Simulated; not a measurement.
AlP under load (space group I-4m2), PBE with spin-orbit coupling, rigid bands. Condition of this run: uniaxial stress along [001] of -1.4 GPa (compression positive) (the target of the relaxation). Band gap 1.51 eV, N_c = 1.20e19 cm⁻³ and N_v = 3.10e19 cm⁻³ at 300 K, conductivity masses along x (a = (0.00, 2.72, 2.78) Å; b = (2.72, 0.00, 2.78) Å; c = (2.72, 2.72, 0.00) Å) of 0.402 mₑ (electrons) and 0.571 mₑ (holes). Take k_BT = 0.02585 eV.

A film of it is 2 nm thick, with its normal along the direction named. Estimate the confinement energies in an infinite well.

ħ²π²/(2m t²) = 0.376 eV·nm²/(m/mₑ × t²) gives 234 meV for electrons and 165 meV for holes, so the gap would widen to about 1.91 eV. Finite barriers and nonparabolic bands lower this, and with several valleys or bands the heaviest mass along the normal sets the lowest level, not this average.

What built-in voltage has an abrupt junction with N_A = 1e17 and N_D = 1e18 cm⁻³, all dopants ionised?

V_bi = E_g/e − (k_BT/e) ln(N_c N_v/(N_A N_D)) = 1.51 − 0.02585 × 8.22 = 1.30 V, for the computed gap.

What thermal injection velocity √(2k_BT/πm) limits a ballistic channel along the direction named?

8.49e6 cm/s for electrons and 7.12e6 cm/s for holes, a ratio of √(m_h/m_e) = 1.19, for dilute carriers.

Rigid bands with the computed gap; masses take one relaxation time for all states. Geometry: cell and atoms relaxed with PBEsol.
